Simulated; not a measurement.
Consider Cs2O2 (space group Immm, No. 71; a = 4.3777 Å, b = 6.5867 Å, c = 7.6433 Å; a cell from a computed database, its experimental status unchecked; with O–O pairs, as in a peroxide).

(Cell as relaxed with PBE.)

Levels (PAW, earlier PAW set): PBE (420 eV, no spin-orbit coupling); r2SCAN (500 eV, no SOC).

Each level relaxes its own structure.

| quantity | PBE | r2SCAN |
|---|---|---|
| volume per atom | 27.55 Å³ | (withheld) |
| space group | Immm (No. 71) | (withheld) |
| band gap | 1.67 eV | (withheld) |
| gap character | indirect, Γ → k = (0.111, -0.111, 0.111) in the run's primitive reciprocal basis | (withheld) |
| electron mass | 0.59 mₑ along a, 0.77 mₑ along b, 0.50 mₑ along c | (withheld) |
| hole mass | 2.8 mₑ along a, 1.7 mₑ along b, 1.4 mₑ along c | (withheld) |

Problem. Predict the r2SCAN column.

Solution. 
- volume per atom, r2SCAN: 26.29 Å³
- space group, r2SCAN: Immm (No. 71)
- band gap, r2SCAN: 2.13 eV
- gap character, r2SCAN: indirect, Γ → k = (0.111, -0.111, 0.111) in the run's primitive reciprocal basis
- electron mass, r2SCAN: 0.57 mₑ along a, 0.71 mₑ along b, 0.52 mₑ along c
- hole mass, r2SCAN: 2.7 mₑ along a, 1.6 mₑ along b, 1.3 mₑ along c

PBE's volume per atom lies 1.26 Å³ above r2SCAN's (4.8 %); PBE's band gap lies 0.46 eV below r2SCAN's; the two agree on the space group and gap character. Neither level is exact; r2SCAN is the comparison here, not a measurement.

Effective masses come from finite differences of ±0.01 Å⁻¹. No phonon test of stability was made.
